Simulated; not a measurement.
Take ZrC in the rock salt structure (space group Fm-3m, No. 225; a = 4.709 Å; relaxed with 0.1 eV smearing) as the base. Axes: x, y, z lie along the cube axes.

The values are results of PBE/PAW, spin-orbit coupling left out, not measurements.

Strains are applied to the cell and any free atomic positions relax; under biaxial strain the out-of-plane vector relaxes too.

One change was made to it. Results:

The energy grows by 4.4 meV/atom; the pressure (mean of the normal stresses, compression positive) goes from zero to 3.7 GPa.

Task: Which change produced these results?
(A) biaxial strain −1.00 %, plane normal [001], relaxed out of plane
(B) biaxial strain +3.00 %, plane normal [001], relaxed out of plane
(C) biaxial strain +1.00 %, plane normal [001], relaxed out of plane
(D) biaxial strain +1.50 %, plane normal [001], relaxed out of plane
(E) biaxial strain −2.50 %, plane normal [001], relaxed out of plane

Result: A, biaxial strain −1.00 %, plane normal [001], relaxed out of plane. For comparison, the pressure in the other runs: biaxial strain +1.50 %, plane normal [001], relaxed out of plane gives -4.7 GPa; biaxial strain +3.00 %, plane normal [001], relaxed out of plane gives -8.7 GPa; biaxial strain −2.50 %, plane normal [001], relaxed out of plane gives 10.0 GPa; biaxial strain +1.00 %, plane normal [001], relaxed out of plane gives -3.2 GPa.

Whether these cells are dynamically stable was not tested. All final runs are without spin polarisation.
